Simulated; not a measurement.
Start of a relaxation of ZrSe2 on InS (ZrSe2 octahedral (1T); InS a predicted or substrate-bound sheet, here free; layers strained to one cell):

```xyz
7
Lattice="3.8734 0.0000 0.0000 -1.9367 3.3545 0.0000 0.0000 0.0000 29.4600" Properties=species:S:1:pos:R:3 pbc="T T T"
S      1.9367     1.1182     9.0000
In     0.0000     2.2363    10.1900
In     0.0000     2.2363    13.0100
S      1.9367     1.1182    14.2000
Se     0.0000     0.0000    17.3000
Zr     0.0000     2.2363    18.8800
Se     1.9367     1.1182    20.4600
```

Computed with PBE+D3(BJ) (plane waves to 420 eV, PAW). No spin–orbit coupling. Its k-point mesh 9×9×1, Fermi–Dirac width 0.01 eV. A dipole correction is on.

Held fixed: the whole cell; free forces relaxed under 0.012 eV/Å.

What does it relax into, and how much energy is released?

The energy falls by 0.029 eV, and the end has space group P3m1, which the start had and the run cannot lower; the largest move of an atom within the cell is 0.203 Å (Se7).

```xyz
7
Lattice="3.8734 0.0000 0.0000 -1.9367 3.3545 0.0000 0.0000 0.0000 29.4600" Properties=species:S:1:pos:R:3 pbc="T T T"
S      1.9367     1.1182     9.1292
In     0.0000     2.2363    10.3229
In     0.0000     2.2363    13.1215
S      1.9367     1.1182    14.3097
Se     0.0000     0.0000    17.1819
Zr     0.0000     2.2363    18.7177
Se     1.9367     1.1182    20.2571
```
